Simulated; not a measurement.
A structure of (La,Ce)(W,Ta)N3 alloy cell CeLaTaWN6 (polar rhombohedral perovskite start) off equilibrium:

```yaml
crystal:
  lattice:
    - [-2.84707, -1.64376, -4.65418]
    - [-2.84707, 4.93127, 0.00000]
    - [5.69414, 3.28751, -4.65418]
  atoms:
    - { symbol: La, position: [0.43038, 0.50000, 0.96519] }
    - { symbol: La, position: [0.93038, 0.00000, 0.46519] }
    - { symbol: Ce, position: [0.45150, 0.50000, 0.47575] }
    - { symbol: Ce, position: [0.95150, 0.00000, 0.97575] }
    - { symbol: W, position: [0.92548, 0.50000, 0.71274] }
    - { symbol: W, position: [0.42548, 0.00000, 0.21274] }
    - { symbol: Ta, position: [0.92477, 0.50000, 0.21238] }
    - { symbol: Ta, position: [0.42477, 0.00000, 0.71238] }
    - { symbol: N, position: [0.17269, 0.26727, 0.16135] }
    - { symbol: N, position: [0.67270, 0.76727, 0.66135] }
    - { symbol: N, position: [0.88133, 0.44136, 0.45271] }
    - { symbol: N, position: [0.38133, 0.94136, 0.95271] }
    - { symbol: N, position: [0.11406, 0.79137, 0.21998] }
    - { symbol: N, position: [0.61406, 0.29137, 0.71998] }
    - { symbol: N, position: [0.89040, 0.57756, 0.94611] }
    - { symbol: N, position: [0.39040, 0.07756, 0.44611] }
    - { symbol: N, position: [0.60253, 0.71030, 0.23398] }
    - { symbol: N, position: [0.10253, 0.21031, 0.73398] }
    - { symbol: N, position: [0.68010, 0.21213, 0.15642] }
    - { symbol: N, position: [0.18010, 0.71213, 0.65642] }
```

Level of theory: PBE (plane waves to 420 eV, PAW). No spin–orbit coupling; the runs are not spin-polarised; cerium has no Hubbard term. Its k-point mesh 4×4×3, Fermi–Dirac width 0.01 eV.

Task: What forces act on the atoms (eV/Å, in the order given), and what is the pressure?

Result: 
| atom | Fx | Fy | Fz |
|---|---|---|---|
| La1 | 0.000 | 0.001 | 0.137 |
| La2 | 0.000 | 0.001 | 0.137 |
| Ce3 | -0.001 | 0.004 | -0.377 |
| Ce4 | -0.001 | 0.004 | -0.377 |
| W5 | -0.004 | 0.006 | -0.392 |
| W6 | -0.004 | 0.006 | -0.392 |
| Ta7 | 0.002 | 0.006 | 0.326 |
| Ta8 | 0.002 | 0.006 | 0.326 |
| N9 | -0.055 | 0.045 | -0.018 |
| N10 | -0.055 | 0.045 | -0.018 |
| N11 | -0.015 | -0.076 | -0.022 |
| N12 | -0.015 | -0.076 | -0.022 |
| N13 | 0.069 | 0.024 | -0.019 |
| N14 | 0.069 | 0.024 | -0.019 |
| N15 | -0.413 | -0.148 | 0.118 |
| N16 | -0.413 | -0.148 | 0.118 |
| N17 | 0.085 | 0.427 | 0.122 |
| N18 | 0.085 | 0.427 | 0.122 |
| N19 | 0.333 | -0.288 | 0.125 |
| N20 | 0.333 | -0.288 | 0.125 |

Pressure: -0.43 GPa.
